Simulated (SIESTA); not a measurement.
Input and output of a self-consistent single point for AlSb (R3m, 2 atoms in the cell) (SIESTA).

Level of theory: GGA PBE, numerical atomic orbitals DZP, PseudoDojo PBE standard norm-conserving potentials (rewritten from UPF to PSML) in SIESTA 5.4.2.

The change in words: lattice scaled by 0.98; kgrid.MonkhorstPack: 7 7 7 → 20 20 20. Reference geometry:
```xyz
2
Lattice="0.0000 3.0608 3.0608 3.0608 0.0000 3.0608 3.0608 3.0608 0.0000" Properties=species:S:1:pos:R:3 pbc="T T T"
Al     0.0289     0.0289     0.0289
Sb     1.5304     1.5304     1.5304
```

Reference input (self-consistent single point, DFT, GGA PBE, numerical atomic orbitals DZP, PseudoDojo PBE standard norm-conserving potentials (rewritten from UPF to PSML)): XC.functional = GGA; XC.authors = PBE; potentials = PseudoDojo PBE standard; PAO.BasisSize = DZP; PAO.EnergyShift = 0.01 Ry; MeshCutoff = 300 Ry; kgrid.MonkhorstPack = 7 7 7; OccupationFunction = FD; ElectronicTemperature = 116.05 K; MaxSCFIterations = 150; SCF.Mixer.Method = Pulay; SCF.Mixer.Weight = 0.1. This run's input differs from it in these lines:

```diff
@@ -12,5 +12,5 @@
 %block LatticeVectors
-     0.000000000    3.060790000    3.060790000
-     3.060790000    0.000000000    3.060790000
-     3.060790000    3.060790000    0.000000000
+     0.000000000    2.999574000    2.999574000
+     2.999574000    0.000000000    2.999574000
+     2.999574000    2.999574000    0.000000000
 %endblock LatticeVectors
@@ -18,4 +18,4 @@
 %block AtomicCoordinatesAndAtomicSpecies
-     0.028869371    0.028869371    0.028869371  1
-     1.530395000    1.530395000    1.530395000  2
+     0.028291982    0.028291982    0.028291982  1
+     1.499787000    1.499787000    1.499787000  2
 %endblock AtomicCoordinatesAndAtomicSpecies
@@ -28,5 +28,5 @@
 %block kgrid.MonkhorstPack
-    7   0   0  0.0
-    0   7   0  0.0
-    0   0   7  0.0
+   20   0   0  0.0
+    0  20   0  0.0
+    0   0  20  0.0
 %endblock kgrid.MonkhorstPack
```

The program printed (abridged):

```
        iscf     Eharris(eV)        E_KS(eV)     FreeEng(eV)     dDmax    Ef(eV) dHmax(eV)
   scf:    1    -2536.167544    -2536.551711    -2536.551711  1.495948 -3.623112  2.317555
   scf:    2    -2536.588010    -2536.570171    -2536.570171  0.009169 -3.803897  1.967001
   scf:    3    -2536.641268    -2536.613715    -2536.613715  0.043469 -3.774561  0.123411
   scf:    4    -2536.617543    -2536.615938    -2536.615938  0.007762 -3.455594  0.093833
   scf:    5    -2536.615055    -2536.615639    -2536.615639  0.005234 -3.322502  0.158891
   scf:    6    -2536.616276    -2536.616031    -2536.616031  0.003371 -3.395786  0.007530
   scf:    7    -2536.616032    -2536.616032    -2536.616032  0.000281 -3.401770  0.002590
   scf:    8    -2536.616032    -2536.616032    -2536.616032  0.000182 -3.399713  0.000947
mix: Pulay -- inversion failed, > SVD [rank/size] 5 / 7
   scf:    9    -2536.616032    -2536.616032    -2536.616032  0.000018 -3.400046  0.000383
SCF Convergence by DM+H criterion
max |DM_out - DM_in|         :     0.0000180412
max |H_out - H_in|      (eV) :     0.0003833274
SCF cycle converged after 9 iterations

Using DM_out to compute the final energy and forces

siesta: E_KS(eV) =            -2536.6160

siesta: E_KS - E_eggbox =     -2536.6160

siesta: Atomic forces (eV/Ang):
     1   -0.299187   -0.299187   -0.299187
     2    0.299354    0.299354    0.299354
   Tot    0.000167    0.000167    0.000167
   Max    0.299354
   Res    0.299271    sqrt( Sum f_i^2 / 3N )
   Max    0.299354    constrained

Stress tensor Voigt[x,y,z,yz,xz,xy] (kbar):      -71.48      -71.48      -71.48      -10.15      -10.15      -10.15
(Free)E + p*V (eV/cell)    -2534.2077
Target enthalpy (eV/cell)    -2536.6160

siesta: Program's energy decomposition (eV):
siesta: FreeEng =     -2536.616032

   [... lines left out ...]
siesta: Cell volume =         53.976999 Ang**3
siesta:          71.48418021         58.41269497  kBar
   [... lines left out ...]
               5dxz    5dx2-y2
   2 14.385   1.137   0.259   0.440   0.440   0.440   0.481   0.481   0.481
              1.998   1.998   2.004   1.998   2.004   0.050   0.050   0.039

              0.050   0.039

mulliken: Qtot =       18.000

Mulliken Atomic Populations:
Atom #   charge [q] valence [e]  Species
     1    -0.615049    3.615049  Al
     2     0.615049   14.384951  Sb
 Total    -0.000000
```

The run converged in 9 iterations. Against the reference run the free energy goes up by 48.8 meV/atom, the pressure goes from 2.82 to 7.15 GPa, the largest force goes from 0.461 to 0.518 eV/Å and the gap on the mesh goes from 1.147 to 1.003 eV.

The starting cell has typed, rounded lattice constants, without a prior relaxation at this level. Its lattice was rescaled by up to half a per cent. One atom was moved a little off its site on purpose. For this run, on top of that: lattice scaled by 0.98. Spin-orbit coupling is off. Values carry the incompleteness of an atom-centred basis. With a pressure of about 7 GPa the cell is away from its equilibrium volume at this level.

Cost on one core of a shared machine: roughly 2 min.
